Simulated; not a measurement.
Start of a relaxation of BaZr(S,Se)3 alloy cell Ba2Zr2S3Se3 (GdFeO3-type perovskite start), prepared with a machine-learned potential:

```
CELL_PARAMETERS angstrom
     -0.00007    -0.00692     7.23090
      7.38916    -0.01671    -0.00016
     -0.02345    10.31937    -0.00980
ATOMIC_POSITIONS crystal
  Ba 0.00967 0.06211 0.24179
  Ba 0.97681 0.94212 0.76463
  Ba 0.52679 0.44013 0.74331
  Ba 0.48893 0.56110 0.24044
  Zr 0.49795 0.01880 0.01220
  Zr 0.01589 0.49969 0.01141
  Zr 0.98554 0.51081 0.48807
  Zr 0.51034 0.98747 0.49011
  S  0.57509 0.98556 0.24928
  Se 0.42394 0.00882 0.75276
  Se 0.07602 0.50870 0.75200
  S  0.92386 0.48531 0.24786
  S  0.78534 0.21022 0.97151
  S  0.20449 0.78755 0.04404
  S  0.28861 0.28902 0.04526
  Se 0.70327 0.70682 0.96797
  S  0.70015 0.70186 0.53032
  Se 0.30233 0.29789 0.45502
  Se 0.19970 0.79745 0.45510
  Se 0.80528 0.19858 0.53692
```

Level of theory: PBE (plane waves to 420 eV, PAW). Scalar-relativistic, without spin–orbit coupling. Its k-point mesh 3×3×2, Fermi–Dirac width 0.01 eV.

Held fixed: nothing of the cell; free forces relaxed under 0.03 eV/Å.

Task: What does it relax into, and how much energy is released?

Result: The energy falls by 0.186 eV, and the end has space group P1.

```
CELL_PARAMETERS angstrom
      0.03260    -0.00594     7.16886
      7.36885    -0.02201     0.03322
     -0.03099    10.24504    -0.00850
ATOMIC_POSITIONS crystal
  Ba 0.00544 0.06214 0.24060
  Ba 0.97848 0.93987 0.76137
  Ba 0.52240 0.44036 0.74367
  Ba 0.49356 0.56074 0.24365
  Zr 0.50887 0.02291 0.00974
  Zr 0.01598 0.51586 0.01035
  Zr 0.99019 0.51175 0.49246
  Zr 0.50455 0.99955 0.49514
  S  0.56836 0.98402 0.24999
  Se 0.42931 0.99977 0.75216
  Se 0.06680 0.49509 0.75135
  S  0.92851 0.48677 0.24929
  S  0.78562 0.21180 0.97211
  S  0.20980 0.78853 0.04085
  S  0.28558 0.28729 0.04155
  Se 0.70251 0.70481 0.96609
  S  0.70135 0.70074 0.53016
  Se 0.29914 0.29546 0.45664
  Se 0.19867 0.79718 0.46019
  Se 0.80487 0.19536 0.53265
```
